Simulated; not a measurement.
(ZnTe)6/(CdSe)6 zinc blende (001) superlattice on InP -1.0% (CdSe held in this type, which need not be the stable form), space group Pmm2.

```yaml
crystal:
  lattice:
    - [4.17260, 0.00000, 0.00000]
    - [0.00000, 4.17260, 0.00000]
    - [0.00000, 0.00000, 39.15745]
  atoms:
    - { symbol: Zn, position: [0.00000, 0.00000, 0.99827] }
    - { symbol: Te, position: [0.50000, 0.00000, 0.03951] }
    - { symbol: Zn, position: [0.50000, 0.50000, 0.08070] }
    - { symbol: Te, position: [0.00000, 0.50000, 0.12196] }
    - { symbol: Zn, position: [0.00000, 0.00000, 0.16324] }
    - { symbol: Te, position: [0.50000, 0.00000, 0.20449] }
    - { symbol: Zn, position: [0.50000, 0.50000, 0.24579] }
    - { symbol: Te, position: [0.00000, 0.50000, 0.28704] }
    - { symbol: Zn, position: [0.00000, 0.00000, 0.32834] }
    - { symbol: Te, position: [0.50000, 0.00000, 0.36958] }
    - { symbol: Zn, position: [0.50000, 0.50000, 0.41091] }
    - { symbol: Te, position: [0.00000, 0.50000, 0.45183] }
    - { symbol: Cd, position: [0.00000, 0.00000, 0.49994] }
    - { symbol: Se, position: [0.50000, 0.00000, 0.54204] }
    - { symbol: Cd, position: [0.50000, 0.50000, 0.58421] }
    - { symbol: Se, position: [0.00000, 0.50000, 0.62622] }
    - { symbol: Cd, position: [0.00000, 0.00000, 0.66832] }
    - { symbol: Se, position: [0.50000, 0.00000, 0.71034] }
    - { symbol: Cd, position: [0.50000, 0.50000, 0.75242] }
    - { symbol: Se, position: [0.00000, 0.50000, 0.79444] }
    - { symbol: Cd, position: [0.00000, 0.00000, 0.83650] }
    - { symbol: Se, position: [0.50000, 0.00000, 0.87852] }
    - { symbol: Cd, position: [0.50000, 0.50000, 0.92056] }
    - { symbol: Se, position: [0.00000, 0.50000, 0.96294] }
```

Calculation: PBE (plane waves to 420 eV, PAW). Scalar-relativistic, without spin–orbit coupling; with elements this heavy it can move edges by tenths of an eV. Its k-point mesh 6×6×1, Fermi–Dirac width 0.01 eV.

Problem. List the levels next to the gap at Γ of this cell's own (folded) zone, from the top of the valence band (the table ends after a fixed count of bands, which can cut a degenerate set).

Solution. 
```tsv
band	E − E_v (eV)
v4	-0.321
v3	-0.263
v2	-0.061
v1	0.000
c1	0.189
c2	0.981
c3	1.305
c4	2.138
```
